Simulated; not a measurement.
Start of a relaxation of fcc Al (1 1 0) on Ge0.875Sn0.125, ordered (1 1 0) (film strained to the substrate, started from cuts of the bulks and a machine-learned relaxation), prepared with a machine-learned potential:

```
CELL_PARAMETERS angstrom
      8.31913     0.00000    -0.01993
      0.00000     5.88252    -0.02853
      2.01426     0.84843    26.36383
ATOMIC_POSITIONS crystal
  Ge 0.88252 0.21772 0.03583
  Ge 0.38184 0.17135 0.03951
  Ge 0.61722 0.45261 0.03508
  Ge 0.14578 0.45506 0.03761
  Sn 0.84356 0.94450 0.12077
  Ge 0.34633 0.93979 0.12002
  Ge 0.32157 0.21064 0.19200
  Ge 0.81796 0.21338 0.20162
  Ge 0.07073 0.44763 0.19638
  Ge 0.56834 0.45001 0.19656
  Ge 0.10786 0.68205 0.11575
  Ge 0.58391 0.67721 0.11490
  Sn 0.29877 0.94790 0.27675
  Ge 0.79858 0.94316 0.27674
  Ge 0.78485 0.20475 0.35032
  Ge 0.28210 0.21320 0.35817
  Ge 0.53545 0.44388 0.35514
  Ge 0.03117 0.44897 0.35522
  Ge 0.56096 0.68191 0.27498
  Ge 0.03720 0.68214 0.27444
  Sn 0.77848 0.95090 0.43656
  Ge 0.28380 0.95163 0.43452
  Ge 0.31060 0.17751 0.51097
  Ge 0.80557 0.24789 0.51091
  Ge 0.06924 0.45779 0.51148
  Ge 0.53924 0.46576 0.51446
  Ge 0.04671 0.69528 0.43171
  Ge 0.51927 0.68398 0.43215
  Al 0.88865 0.41819 0.64047
  Al 0.88967 0.90722 0.64134
  Al 0.38698 0.41822 0.63839
  Al 0.39109 0.90499 0.64183
  Al 0.14472 0.67600 0.59002
  Al 0.14551 0.15594 0.59674
  Al 0.64890 0.67268 0.59109
  Al 0.64706 0.15581 0.59568
  Al 0.88691 0.91841 0.74784
  Al 0.88528 0.41533 0.74616
  Al 0.38886 0.91411 0.74816
  Al 0.38364 0.41270 0.74457
  Al 0.14495 0.17185 0.69965
  Al 0.13677 0.66980 0.69798
  Al 0.64559 0.17198 0.69956
  Al 0.63874 0.66680 0.69912
  Al 0.86813 0.39980 0.85006
  Al 0.85747 0.90624 0.85460
  Al 0.36773 0.41009 0.84898
  Al 0.35839 0.91007 0.85446
  Al 0.12570 0.66448 0.80419
  Al 0.12516 0.15889 0.80332
  Al 0.62922 0.66189 0.80538
  Al 0.62348 0.15954 0.80412
  Al 0.84000 0.93544 0.96279
  Al 0.82712 0.44750 0.95206
  Al 0.32598 0.91726 0.96359
  Al 0.33103 0.42771 0.95217
  Al 0.10112 0.16858 0.90769
  Al 0.08976 0.68279 0.91047
  Al 0.59767 0.17339 0.90954
  Al 0.58730 0.69650 0.91309
```

Level of theory: PBE (plane waves to 420 eV, PAW). Spin–orbit coupling is left out; the runs are not spin-polarised. Its k-point mesh 3×5×1, Fermi–Dirac width 0.05 eV.

Held fixed: cell quantities a, b, gamma; free forces relaxed under 0.04 eV/Å.

Problem. What does it relax into, and how much energy is released?

Solution. The energy falls by 1.538 eV, and the end has space group P1.

```
CELL_PARAMETERS angstrom
      8.31823    -0.00257    -0.12391
     -0.00202     5.87674    -0.26219
      1.68427    -0.20027    26.37115
ATOMIC_POSITIONS crystal
  Ge 0.86253 0.16810 0.03683
  Ge 0.36366 0.10825 0.04396
  Ge 0.59121 0.39790 0.03287
  Ge 0.13165 0.38523 0.03676
  Sn 0.85219 0.89669 0.11581
  Ge 0.35377 0.88603 0.12137
  Ge 0.34048 0.17747 0.19427
  Ge 0.83970 0.16852 0.19893
  Ge 0.08710 0.41400 0.19564
  Ge 0.59285 0.41339 0.19554
  Ge 0.11225 0.63769 0.11685
  Ge 0.59391 0.63303 0.11612
  Sn 0.32740 0.93386 0.27545
  Ge 0.82753 0.93087 0.27542
  Ge 0.81561 0.20539 0.35210
  Ge 0.31508 0.21420 0.35684
  Ge 0.56700 0.45052 0.35285
  Ge 0.06358 0.45015 0.35273
  Ge 0.58633 0.67400 0.27429
  Ge 0.06887 0.67375 0.27437
  Sn 0.80240 0.97179 0.43543
  Ge 0.30315 0.96648 0.43169
  Ge 0.29324 0.22188 0.51120
  Ge 0.79314 0.26605 0.51561
  Ge 0.05526 0.49196 0.50893
  Ge 0.53333 0.49310 0.50993
  Ge 0.06224 0.71333 0.43054
  Ge 0.54309 0.71247 0.43106
  Al 0.88360 0.40379 0.64035
  Al 0.88285 0.90178 0.64215
  Al 0.38295 0.40371 0.64165
  Al 0.38034 0.90435 0.64383
  Al 0.13592 0.65770 0.59538
  Al 0.14585 0.13214 0.59526
  Al 0.62927 0.65850 0.59520
  Al 0.64377 0.13139 0.59566
  Al 0.86647 0.92606 0.74853
  Al 0.86812 0.42877 0.74796
  Al 0.36661 0.92657 0.74898
  Al 0.36848 0.42758 0.74867
  Al 0.12622 0.16769 0.69910
  Al 0.12140 0.66584 0.69923
  Al 0.62947 0.16865 0.69887
  Al 0.62246 0.66597 0.69882
  Al 0.84992 0.44577 0.85297
  Al 0.85351 0.94773 0.85279
  Al 0.34994 0.44652 0.85470
  Al 0.35158 0.94774 0.85250
  Al 0.11066 0.68775 0.80329
  Al 0.10713 0.18844 0.80352
  Al 0.61108 0.68994 0.80268
  Al 0.60701 0.18809 0.80352
  Al 0.83729 0.93993 0.95433
  Al 0.82810 0.47128 0.95874
  Al 0.33577 0.94686 0.95478
  Al 0.33742 0.47779 0.96172
  Al 0.09232 0.20972 0.91004
  Al 0.09261 0.69991 0.90953
  Al 0.59013 0.20829 0.90938
  Al 0.59140 0.70645 0.90811
```
